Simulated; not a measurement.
**PbS: energy against volume**

PbS (rock salt, Fm-3m, 25.707 Å³/atom at rest, cube axes along x, y and z) under an equal strain ε along all three axes. PBEsol in a plane-wave DFT program (PAW, default set), no spin-orbit coupling, 420 eV, 10×10×10 Γ-centred mesh, Fermi-Dirac smearing 0.05 eV; ions are relaxed within the symmetry of each cell.

Here V stands for volume and E for E less E0.

```csv
volume (Å³/atom),E less E0 (meV/atom),pressure (GPa)
23.462,?,?
24.196,18.38,4.09
24.568,10.21,2.96
24.944,4.50,1.91
25.324,1.12,0.93
25.707,0.00,0.00
26.095,1.04,-0.87
26.486,4.14,-1.68
26.882,9.20,-2.43
27.281,16.13,-3.13
```

Taking the third-order Birch-Murnaghan form, a cubic in V^(-2/3) for E over the 9 complete rows: With u = V^(-2/3) - 0.1149, the rows have u = 0.0046375, 0.0034278, 0.0022357, 0.0010610, -0.0000937, -0.0012346, -0.0023560, -0.0034640, -0.0045532. Least squares gives E = 0.018 + 176.7·u + 815983·u² - 34520·u³. Residuals (row less fit): -0.003, 0.000, 0.009, -0.004, -0.009, -0.004, 0.009, 0.001, -0.003; standard error 0.007 (degrees of freedom: 5). Its minimum lies at u = -0.0001083, so V0 = (0.1147917)^(-3/2) = 25.71. There d²E/du² = 1632000 and d³E/du³ = -207100, so B0 = (4/9) × 25.71^(-7/3) × 1632000 × 0.160218 = 59.6 GPa (the last factor turns the table's units into GPa).

### Question
What does the fit predict for E at V = 23.462, and how far is the calculated value from it?

### Answer
u = 0.0071178, so E = 0.018 + 176.7 × 0.0071178 + 815983 × 0.0071178² - 34520 × 0.0071178³ = 42.603 meV/atom. The calculation gives 42.58 meV/atom, 0.023 meV/atom below the prediction (0.1 % of the range of E in the table). The row lies outside the fitted rows, so this is an extrapolation. From the scatter of the fitted rows alone, a prediction at this place has a standard error of 0.036 meV/atom, so the miss is 0.6 times that.

This level leaves no gap over 0.05 eV at a linear strain of -1.50 % (24.568 Å³/atom), where the mesh may be coarse. Other structures, which can take over under pressure, weren't tried. Rows are the converged runs of the series near zero and its far end; series whose fitted rows scatter by over a few per cent of the range, as at a crossing or softening among them, aren't shown in this form.
